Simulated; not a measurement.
# The (113) surface of silicon, 1 pair of surface atoms bonded, Ge on the surface atoms and those under them, H on every dangling bond (bottom of the slab: built like the top, H on every dangling bond, free)

Computed with PBE (plane waves to 420 eV, PAW).

Slab: 44 atoms, 16.4 Å thick at the start with caps and adatoms; k 4x5x1, smearing 0.025 eV, dipole-corrected; 4 atoms held, the rest relaxed; no symmetry held; no spin, no spin-orbit, no U. It is one candidate, not shown to be the stable structure of the face.

```yaml
gap_of_the_slab_on_its_k_mesh: 1.00 eV
highest_filled_level_below_the_top_vacuum_level: 4.72 eV
energy_released_by_relaxation: 1.10 eV
cost: roughly 20 core-minutes
```
